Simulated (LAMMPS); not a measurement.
Simulation of BN (zinc blende), 1000 atoms, at 300 K and 0 GPa, heated as the crystal.

Computed with classical MD, pair style tersoff, file BNC.tersoff; code LAMMPS.

```yaml
state_found: crystal; no diffusion seen in 30 ps
density: 3.8510 ± 0.0001 g/cm³
volume_per_atom: 5.3505 ± 0.0001 Å³
enthalpy_per_atom: -7.6985 ± 0.0002 eV
first peak of g(r), B-N: 1.51 Å, height 17.5
coordination number of B by N: 4.00 (counted to 2.06 Å)
coordination number of N by B: 4.00 (counted to 2.06 Å)
most common N-B-N angle: in the 3° bin centred on 109.5° (mean of all 109°)
mean_frequency_of_the_velocity_spectrum: 27.8 THz
cost: about 3 core-minutes (a rough figure)
```

Potential: file BNC.tersoff of the LAMMPS distribution; its header cites Kinaci, Haskins, Sevik and Cagin,  Phys Rev B, 86, 115410 (2012).

Caution: the potential BNC.tersoff is fitted to single layers, not to bulk phases. Caution: with BNC.tersoff the 0 K volume of this crystal is well below the measured one, so the density above is too high. Caution: nuclei are classical, which matters for such light atoms.

States go by the mean squared displacement: a species diffuses where it passes 1.5 Å², still rises and gives D over 1e-6 cm²/s; a crystal has left its structure where atoms lie 0.35 Å off their sites on average or a cubic box changes its shape by 3 %.

The ± values are statistical; the model's systematic error is not in them.
